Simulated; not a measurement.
Start of a relaxation of Ni-slab on La2O3(0001)-slab (a run towards one local minimum of the spacing) (the planes next to the gap being O below and Ni above; layers strained to one cell; started ferromagnetic):

```xyz
58
Lattice="6.6692 0.0000 0.0000 -3.3346 5.7757 0.0000 0.0000 0.0000 36.6930" Properties=species:S:1:pos:R:3 pbc="T T T"
O      1.1115     1.9252     9.0000
O      1.1115     5.7757     9.0000
O     -2.2231     3.8504     9.0000
La    -1.1115     5.7757     9.6732
La     2.2231     3.8504     9.6732
La    -1.1115     1.9252     9.6732
O      0.0000     0.0000    11.1726
O      0.0000     3.8504    11.1726
O      3.3346     1.9252    11.1726
La     1.1115     1.9252    12.6720
La     1.1115     5.7757    12.6720
La    -2.2231     3.8504    12.6720
O     -1.1115     5.7757    13.3452
O      2.2231     3.8504    13.3452
O     -1.1115     1.9252    13.3452
O      1.1115     1.9252    15.1200
O      1.1115     5.7757    15.1200
O     -2.2231     3.8504    15.1200
La    -1.1115     5.7757    15.7932
La     2.2231     3.8504    15.7932
La    -1.1115     1.9252    15.7932
O      0.0000     0.0000    17.2926
O      0.0000     3.8504    17.2926
O      3.3346     1.9252    17.2926
La     1.1115     1.9252    18.7920
La     1.1115     5.7757    18.7920
La    -2.2231     3.8504    18.7920
O     -1.1115     5.7757    19.4652
O      2.2231     3.8504    19.4652
O     -1.1115     1.9252    19.4652
Ni     1.4291     0.2750    21.6652
Ni     0.9527     2.7503    21.6652
Ni     0.4764     5.2256    21.6652
Ni     3.3346     1.9252    21.6652
Ni     2.8582     4.4005    21.6652
Ni     5.7164     1.1001    21.6652
Ni    -1.4291     3.5754    21.6652
Ni     1.9055     1.6502    23.6744
Ni     1.4291     4.1255    23.6744
Ni     4.2873     0.8251    23.6744
Ni     3.8109     3.3004    23.6744
Ni     0.0000     0.0000    23.6744
Ni    -0.4764     2.4753    23.6744
Ni    -0.9527     4.9506    23.6744
Ni     2.8582     0.5501    25.6836
Ni     2.3819     3.0253    25.6836
Ni     1.9055     5.5006    25.6836
Ni     4.7637     2.2003    25.6836
Ni    -2.3819     4.6755    25.6836
Ni     0.4764     1.3752    25.6836
Ni     0.0000     3.8504    25.6836
Ni     1.4291     0.2750    27.6927
Ni     0.9527     2.7503    27.6927
Ni     0.4764     5.2256    27.6927
Ni     3.3346     1.9252    27.6927
Ni     2.8582     4.4005    27.6927
Ni     5.7164     1.1001    27.6927
Ni    -1.4291     3.5754    27.6927
```
Starting moments (μB, in the order of the record's atoms O O O La La La O O O La La La O O O O O O La La La O O O La La La O O O Ni Ni Ni Ni Ni Ni Ni Ni Ni Ni Ni Ni Ni Ni Ni Ni Ni Ni Ni Ni Ni Ni Ni Ni Ni Ni Ni Ni): 0.0 0.0 0.0 0.0 0.0 0.0 0.0 0.0 0.0 0.0 0.0 0.0 0.0 0.0 0.0 0.0 0.0 0.0 0.0 0.0 0.0 0.0 0.0 0.0 0.0 0.0 0.0 0.0 0.0 0.0 0.7 0.7 0.7 0.7 0.7 0.7 0.7 0.7 0.7 0.7 0.7 0.7 0.7 0.7 0.7 0.7 0.7 0.7 0.7 0.7 0.7 0.7 0.7 0.7 0.7 0.7 0.7 0.7.

Calculation: PBE+D3(BJ) (plane waves to 420 eV, PAW). Scalar-relativistic, without spin–orbit coupling. Its k-point mesh 6×6×1, Fermi–Dirac width 0.05 eV. A dipole correction is on.

Held fixed: the whole cell; x and y of atoms 45, 46, 47, 48, 49, 50, 51, 52, 53, 54, 55, 56, 57, 58 are held; free forces relaxed under 0.02 eV/Å.

### Question
What does it relax into, and how much energy is released?

### Answer
The energy falls by 0.684 eV, and the end has space group P3, which the start had and the run cannot lower; the largest move of an atom within the cell is 0.171 Å (O28).

```xyz
58
Lattice="6.6692 0.0000 0.0000 -3.3346 5.7757 0.0000 0.0000 0.0000 36.6930" Properties=species:S:1:pos:R:3 pbc="T T T"
O      1.1119     1.9271     8.9196
O      1.1097     5.7750     8.9196
O     -2.2216     3.8492     8.9196
La    -1.1142     5.7766     9.5890
La     2.2252     3.8523     9.5890
La    -1.1110     1.9224     9.5890
O      0.0000     0.0000    11.1362
O      0.0000     3.8504    11.1520
O      3.3346     1.9252    11.1470
La     1.1127     1.9313    12.6821
La     1.1057     5.7736    12.6821
La    -2.2183     3.8464    12.6821
O     -1.1220     5.7792    13.3760
O      2.2314     3.8577    13.3760
O     -1.1094     1.9144    13.3760
O      1.1148     1.9429    15.1618
O      1.0946     5.7696    15.1618
O     -2.2094     3.8388    15.1618
La    -1.1349     5.7836    15.8548
La     2.2416     3.8667    15.8548
La    -1.1067     1.9010    15.8548
O      0.0000     0.0000    17.3105
O      0.0000     3.8504    17.4478
O      3.3346     1.9252    17.4145
La     1.1228     1.9798    18.9337
La     1.0586     5.7581    18.9337
La    -2.1814     3.8134    18.9337
O     -1.2056     5.8129    19.6029
O      2.3023     3.9133    19.6029
O     -1.0967     1.8251    19.6029
Ni     1.5085     0.2395    21.5232
Ni     0.9428     2.7451    21.7942
Ni     0.4858     5.2196    21.7942
Ni     3.3346     1.9252    21.7454
Ni     2.7877     4.3495    21.5232
Ni     5.7075     1.1867    21.5232
Ni    -1.4287     3.5866    21.7942
Ni     1.9048     1.6146    23.6665
Ni     1.4433     4.1304    23.6906
Ni     4.3185     0.8423    23.6665
Ni     3.7805     3.3188    23.6665
Ni     0.0000     0.0000    23.5073
Ni    -0.4793     2.4605    23.6906
Ni    -0.9641     4.9605    23.6906
Ni     2.8582     0.5501    25.6462
Ni     2.3818     3.0254    25.6462
Ni     1.9055     5.5006    25.6247
Ni     4.7637     2.2003    25.6462
Ni    -2.3818     4.6755    25.6247
Ni     0.4764     1.3752    25.6247
Ni     0.0000     3.8504    25.6537
Ni     1.4291     0.2750    27.6049
Ni     0.9527     2.7503    27.6142
Ni     0.4764     5.2256    27.6142
Ni     3.3346     1.9252    27.6215
Ni     2.8582     4.4005    27.6049
Ni     5.7164     1.1001    27.6049
Ni    -1.4291     3.5754    27.6142
```
Starting moments (μB, in the order of the record's atoms O O O La La La O O O La La La O O O O O O La La La O O O La La La O O O Ni Ni Ni Ni Ni Ni Ni Ni Ni Ni Ni Ni Ni Ni Ni Ni Ni Ni Ni Ni Ni Ni Ni Ni Ni Ni Ni Ni): 0.0 0.0 0.0 0.0 0.0 0.0 0.0 0.0 0.0 0.0 0.0 0.0 0.0 0.0 0.0 0.0 0.0 0.0 0.0 0.0 0.0 0.0 0.0 0.0 0.0 0.0 0.0 0.0 0.0 0.0 0.7 0.7 0.7 0.7 0.7 0.7 0.7 0.7 0.7 0.7 0.7 0.7 0.7 0.7 0.7 0.7 0.7 0.7 0.7 0.7 0.7 0.7 0.7 0.7 0.7 0.7 0.7 0.7.
